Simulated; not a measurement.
CuBr in the zinc blende type, held in plane at the (110) lattices named and relaxed along the normal at PBE; negative strains are compressive, and only AlAs stretches the film slightly. Left out are strains over 5 %, unequal in-plane strains and gaps under 0.1 eV.

Method: PBE (plane waves to 420 eV, PAW). No spin–orbit coupling, which in CuBr shifts the valence-band edge only slightly. PBE's gaps for CuBr are far below the measured one.

```json
[
 {"in-plane lattice of": "ZnS", "in-plane strain (%)": "-4.880", "PBE gap (eV)": "0.46"},
 {"in-plane lattice of": "Si", "in-plane strain (%)": "-4.390", "PBE gap (eV)": "0.46"},
 {"in-plane lattice of": "GaP", "in-plane strain (%)": "-3.770", "PBE gap (eV)": "0.45"},
 {"in-plane lattice of": "AlP", "in-plane strain (%)": "-3.740", "PBE gap (eV)": "0.45"},
 {"in-plane lattice of": "BeTe", "in-plane strain (%)": "-1.030", "PBE gap (eV)": "0.43"},
 {"in-plane lattice of": "MgS", "in-plane strain (%)": "-0.4300", "PBE gap (eV)": "0.43"},
 {"in-plane lattice of": "AlAs", "in-plane strain (%)": "0.1100", "PBE gap (eV)": "0.43"}
]
```

**Question.** Does y = a + b x describe these rows, with x the second column and y the third?

**Answer.** Yes, within the rounding: the gap rises slightly with compression, and a straight line passes through all the rows to two decimals. The values span only 0.03 eV, though, so a gentle curve would fit as well.
